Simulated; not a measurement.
Functionals compared on OH on the 1x1 (111) surface of ceria (cut with top plane O), one in a 2x2 cell, started at the site 'over O at depth 1.6 Å', in the program (plane waves, PAW). The structure was relaxed with PBE; the other rows are single points on it, each with its references at the same level. Cutoff 420 eV (500 eV for r2SCAN). The points keep PBE's geometry, so the relaxation of a polaron and the settling of charge on one site are left out. All four functionals used the same 3x3x1 mesh.

Host crystal: ceria, with a band gap (PBE, scalar-relativistic without spin-orbit coupling).

Model: 38-atom slab, 7.8 Å thick at the start under the adsorbate (thin: gaps and levels are the slab's own), 3x3x1 mesh, Fermi-Dirac 0.01 eV, dipole correction, 16 atoms held, the rest relaxed; no symmetry held; spin-polarised, ending with about 1.0 μB a cell; orders that need a larger cell were not tried, no spin-orbit, no U, no dispersion correction. It is one chosen start, not shown to be the lowest state of the adsorbate. These notes are the PBE run's. r2SCAN: The program's check for a lower electronic state was not made. HSE06: The program's check for a lower electronic state was not made. Adsorption energies are against H2O(g) − ½ H2(g). A negative adsorption energy means that the adsorbate is more stable on the surface than in its reference.

```json
[
 {"functional": "PBE", "adsorption energy (eV)": "2.09", "gap of the slab on its k-mesh (eV)": "1.19", "highest filled level below the top vacuum level (eV)": "6.38", "magnetic moment of the cell (μB)": "1.00"},
 {"functional": "RPBE", "adsorption energy (eV)": "2.17", "gap of the slab on its k-mesh (eV)": "1.24", "highest filled level below the top vacuum level (eV)": "6.27", "magnetic moment of the cell (μB)": "1.00"},
 {"functional": "r2SCAN", "adsorption energy (eV)": "1.99", "gap of the slab on its k-mesh (eV)": "1.72", "highest filled level below the top vacuum level (eV)": "6.66", "magnetic moment of the cell (μB)": "1.00"},
 {"functional": "HSE06", "adsorption energy (eV)": "…", "gap of the slab on its k-mesh (eV)": "…", "highest filled level below the top vacuum level (eV)": "…", "magnetic moment of the cell (μB)": "1.00"}
]
```

**Question.** Fill in the missing entries.

**Answer.** 
- HSE06, adsorption energy (eV): 2.23
- HSE06, gap of the slab on its k-mesh (eV): 2.92
- HSE06, highest filled level below the top vacuum level (eV): 7.30

The program is an electronic-structure code.
